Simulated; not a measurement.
Starting structure for Pt on monolayer 1H MoS2, one in a 3x3 cell, started at the site 'over Mo at depth 1.6 Å'.

Host crystal: monolayer 1H MoS2, with a band gap (PBE, scalar-relativistic without spin-orbit coupling).

```xyz
28
Lattice="9.5540 0.0000 0.0000 -4.7770 8.2740 0.0000 0.0000 0.0000 22.5000" Properties=species:S:1:pos:R:3 pbc="T T T"
Mo     0.0000     1.8387    11.2500
Mo    -1.5923     4.5967    11.2500
Mo    -3.1847     7.3546    11.2500
Mo     3.1847     1.8387    11.2500
Mo     1.5923     4.5967    11.2500
Mo     0.0000     7.3546    11.2500
Mo     6.3693     1.8387    11.2500
Mo     4.7770     4.5967    11.2500
Mo     3.1847     7.3546    11.2500
S      1.5923     0.9193    12.8127
S      0.0000     3.6773    12.8127
S     -1.5923     6.4353    12.8127
S      4.7770     0.9193    12.8127
S      3.1847     3.6773    12.8127
S      1.5923     6.4353    12.8127
S      7.9616     0.9193    12.8127
S      6.3693     3.6773    12.8127
S      4.7770     6.4353    12.8127
S      1.5923     0.9193     9.6873
S      0.0000     3.6773     9.6873
S     -1.5923     6.4353     9.6873
S      4.7770     0.9193     9.6873
S      3.1847     3.6773     9.6873
S      1.5923     6.4353     9.6873
S      7.9616     0.9193     9.6873
S      6.3693     3.6773     9.6873
S      4.7770     6.4353     9.6873
Pt     0.0000     1.8387    14.4727
```

These are PBE (plane waves to 420 eV, PAW) values and carry that method's errors.

Set-up: 28 atoms; mesh 2x2x1; 0.01 eV smearing; dipole correction on; 1 atoms held, the rest relaxed; held to the part of the start's symmetry that mesh and held atoms allow; spin-polarised, no spin-orbit, no U, no dispersion correction. Held atoms (counted from 1): 5.

**Question.** Which atoms move most when this structure relaxes, how far, and what energy is gained?

**Answer.** the energy falls by 0.62 eV. The run ends with a moment of 0.0 μB a cell. At the end it is bonded to Mo + 3 S. In PBE it is, or lies within 0.03 eV of, the lowest of the starts that converged. Moves over a fifth of the largest (Å, atoms counted from 1):

```json
[
 {"atom": "Pt28", "Δx": "-0.01", "Δy": "-0.01", "Δz": "-0.43"},
 {"atom": "S16", "Δx": "-0.13", "Δy": "-0.08", "Δz": "0.07"},
 {"atom": "S10", "Δx": "0.11", "Δy": "-0.08", "Δz": "0.07"},
 {"atom": "S11", "Δx": "-0.01", "Δy": "0.13", "Δz": "0.07"}
]
```

Path of the relaxation:

```tsv
step	E − E_final (eV)	largest force component (eV/Å)
1	0.618	1.729
2	0.264	1.410
3	0.027	0.354
5	0.001	0.053
6	0.000	0.006
```
